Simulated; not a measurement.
Start from AlP in the zinc blende structure (space group F-43m, No. 216; a = 5.471 Å).

The other end (x = 1) is LuP in the zinc blende structure (space group F-43m, No. 216; a hypothetical phase, not in the database extracts checked): 28.19 Å³/atom, gap 1.54 eV; this end may not be an ambient phase.

Calculations: PBEsol (plane waves to 420 eV, PAW, no SOC).

For the base:

```
Quantity                          Value
-----------------------------  --------
Band gap                        1.45 eV
Shortest interatomic distance  236.9 pm
```

Perturbation: Lu replaces 75.0 % of the Al, ordered in a cell of 8 atoms (starting symmetry P-43m) and fully relaxed.

Tabulated Pauling electronegativity and covalent radius: Al 1.61, 1.21 Å; Lu 1.27, 1.87 Å.

Starting cell:

```yaml
crystal:
  lattice:
    - [-5.94459, 0.00000, 0.00000]
    - [0.00000, -5.94459, 0.00000]
    - [0.00000, 0.00000, 5.94459]
  atoms:
    - { symbol: P, position: [0.75000, 0.75000, 0.25000] }
    - { symbol: P, position: [0.25000, 0.75000, 0.75000] }
    - { symbol: P, position: [0.75000, 0.25000, 0.75000] }
    - { symbol: P, position: [0.25000, 0.25000, 0.25000] }
    - { symbol: Lu, position: [0.00000, 0.00000, 0.00000] }
    - { symbol: Lu, position: [0.50000, 0.00000, 0.50000] }
    - { symbol: Al, position: [0.00000, 0.50000, 0.50000] }
    - { symbol: Lu, position: [0.50000, 0.50000, 0.00000] }
```

### Question
What does the calculation give for the band gap after the change?

### Answer
The band gap falls by 0.53 eV, from 1.45 eV to 0.92 eV.

### Question
Predict the new shortest interatomic distance.

### Answer
The shortest interatomic distance goes up by 4.2 pm to 241.1 pm.

Each cell is one ordered arrangement of few atoms, which overstates ordering effects compared with a random alloy. No phonon test of stability was made.

The program is a first-principles code.
